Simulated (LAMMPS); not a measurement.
Length dependence of the lattice conductivity; first case: bulk CdTe (zinc blende), 2232 atoms, in a Müller-Plathe heat-flux run near 300 K, 101 Å from hot to cold slab.

Model: classical MD, pair style sw, file CdTe.sw, run in LAMMPS.

| hot to cold (Å) | conductivity | rough cost |
|---|---|---|
| 101 | 2.1 ± 0.4 W/(m K) | 12 core-minutes |
| 202 | 3.9 ± 0.4 W/(m K) | 20 core-minutes |
| 401 | 7.5 ± 0.7 W/(m K) | 60 core-minutes |

Measured bulk conductivity: 7.500 W/(m K) at 300 K (Cormac Toher, Corey Oses, Jose J. Plata et al., Physical Review Materials (2017), arXiv:1611.05714).

Caution: lattice part alone, classical nuclei, a finite length: a lower bound where phonon paths are long.

Uncertainties are statistical and leave out the potential's own error.
